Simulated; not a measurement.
Worked example: self-consistent single point of ScGe (Cm, 4 atoms in the cell) in the unnamed code.

Level of theory: PBEsol, default PAW files made with PBE (plane waves; the unnamed code).

```
CELL_PARAMETERS angstrom
      2.01086    -5.06599     0.00000
      2.01086     5.06599     0.00000
      0.00000     0.00000     3.78627
ATOMIC_POSITIONS crystal
  Sc 0.86301 0.13699 0.76321
  Sc 0.13699 0.86301 0.25000
  Ge 0.58951 0.41049 0.75000
  Ge 0.41049 0.58951 0.25000
```

Reference input (self-consistent single point, DFT, PBEsol, plane waves, default PAW files made with PBE): basis.ecutwfc = 30.9 Ry; kpoints.mp_grid.grid = 7 7 7; hamiltonian.xc = pbesol; hamiltonian.pseudopotentials = {kind: paw} (the program's default PAW files); scf.occupations.method = gaussian; scf.occupations.width = 0.0073 Ry. This run's input differs from it in these lines:

Unnamed-code input:
```diff
@@ -14,3 +14,3 @@
 kpoints:
-  mp_grid: { grid: [7, 7, 7] }
+  mp_grid: { grid: [17, 17, 16] }
 hamiltonian:
@@ -19,3 +19,3 @@
 scf:
-  occupations: { method: gaussian, width: 0.0073 Ry }
+  occupations: { method: tetrahedron }
 output:
```

Log, with long lists cut:

```
SCF iter   1: F=—  HF=-12733.337238 eV  |F-HF|=—  |Δ(HF+E_count)|=         —  Δρ=3.83e-3  dr2=8.87e-3  ethr=1.77e-3  ⟨swp⟩=5.9  Hψ=137336  notcnv=0
all-band conjugate gradients solve this SCF's bands
preconditioner: auto → Kerker (q_TF=auto, 2.538 Å⁻¹)
SCF iter   2: F=—  HF=-12733.334596 eV  |F-HF|=—  |Δ(HF+E_count)|=   2.64e-3  Δρ=1.69e-3  dr2=1.88e-3  ethr=1.77e-5  ⟨swp⟩=2.9  Hψ=82621  notcnv=0  defer=763
SCF iter   3: F=—  HF=-12733.334388 eV  |F-HF|=—  |Δ(HF+E_count)|=   2.08e-4  Δρ=6.56e-4  dr2=3.69e-4  ethr=3.77e-6  ⟨swp⟩=3.1  Hψ=66593  notcnv=0  defer=764
   [... lines left out ...]
SCF iter   6: F=—  HF=-12733.334344 eV  |F-HF|=—  |Δ(HF+E_count)|=   7.76e-7  Δρ=1.62e-5  dr2=3.21e-7  ethr=9.02e-9  ⟨swp⟩=2.5  Hψ=51114  notcnv=0  defer=763
SCF iter   7: F=-12733.334344 eV  HF=-12733.334344 eV  |F-HF|=5.44e-9  |Δ(HF+E_count)|=   2.17e-8  Δρ=3.52e-6  dr2=1.01e-8  ethr=2.00e-10  ⟨swp⟩=5.1  Hψ=120825  notcnv=0
the band table was not solved further: it holds the bands as the self-consistency loop left them (on a frozen-density pass, as that pass's own solve left …
SCF 1 converged in 7 iterations: F = -12733.334344 eV  dr2 = 1.01e-8
Stability not checked (fill_not_monotonic)
Free energy (F): -12733.334344 eV
Internal energy: -12733.334344 eV  (E = F + TS)
E sigma→0 (E₀):  -12733.334344 eV
Fermi energy:    11.393305 eV
--- Forces (eV/Å), atoms counted from 1 ---
  atom   1  Sc     0.00000000    -0.06023560    -0.30246440
  atom   2  Sc     0.00000000     0.06877044     0.05234878
  atom   3  Ge     0.00000000    -0.00667329     0.04696281
  atom   4  Ge     0.00000000    -0.00186249     0.20315280
--- Stress (GPa, compression-positive) ---
       -3.245548       0.000000       0.000000
        0.000000      -3.432538      -0.382576
        0.000000      -0.382576      -3.587538
  P = ⅓ Tr σ = -3.4219 GPa (-34.219 kbar)
  The stress holds the Pulay correction. Without it, at fixed plane waves, as pw.x and ABINIT print it: P = -3.4434 GPa
```

The run converged in 7 iterations. Against the reference run the free energy is nearly the same (within 1 meV/atom), the pressure stays near -3.42 GPa while the zz stress (positive for compression) goes from -3.19 to -3.59 GPa and the largest force hardly changes (0.316 to 0.308 eV/Å). Both the mesh and the occupation method differ between the two runs, and in a metal the tetrahedron method's forces and stress need not agree exactly with the slope of its energy.

The starting cell comes from a database of computed structures (which also holds hypothetical and non-ambient phases and stackings), without a prior relaxation at this level. Its lattice was rescaled by up to half a per cent. One atom (the first Sc) was moved a little off its site on purpose, which lowers the symmetry from Cmcm to Cm. With a pressure of about -3 GPa the cell is away from its equilibrium volume at this level. The unnamed code's pressure includes its estimate of the finite-basis (Pulay) stress.

Cost on one core of a shared machine: roughly 4 min.
